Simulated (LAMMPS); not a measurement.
Segregation of Cu to boundaries in Ni (fcc) at 0 K.

Computed with classical force field (static), pair style eam, the elements' _u3.eam files (universal-3 set of Foiles, Baskes and Daw), run in LAMMPS. Negative energies mean that Cu is bound; sites that bind it only weakly are not counted as binding sites.

| boundary | strongest binding | binding sites | boundary energy |
|---|---|---|---|
| Σ11 symmetric tilt [1-10] (332) | -0.13 eV | 13 % | 1.03 J/m² |
| Σ17 symmetric tilt [001] (410) | -0.26 eV | 30 % | 1.35 J/m² |
| Σ17 symmetric tilt [1-10] (223) | -0.05 eV | 0 % | 0.908 J/m² |
| Σ21 symmetric tilt [111] (4-51) | -0.17 eV | 53 % | 1.15 J/m² |
| Σ27 symmetric tilt [1-10] (552) | -0.13 eV | 53 % | 1.23 J/m² |
| Σ3 symmetric tilt [1-10] (112) | -0.05 eV | 0 % | 0.862 J/m² |
| Σ37 symmetric tilt [001] (610) | -0.27 eV | 27 % | 1.24 J/m² |
| Σ39 symmetric tilt [111] (5-72) | -0.19 eV | 73 % | 1.32 J/m² |
| tilt [11-2] (5-12) | -0.12 eV | 33 % | 1.06 J/m² |
| Σ51 symmetric tilt [1-10] (772) | -0.17 eV | 47 % | 1.21 J/m² |
| Σ65 symmetric tilt [001] (810) | -0.27 eV | 37 % | 1.12 J/m² |
| tilt [11-2] (4-21) | -0.15 eV | 33 % | 0.870 J/m² |
| Σ89 symmetric tilt [001] (850) | -0.19 eV | 50 % | 1.25 J/m² |
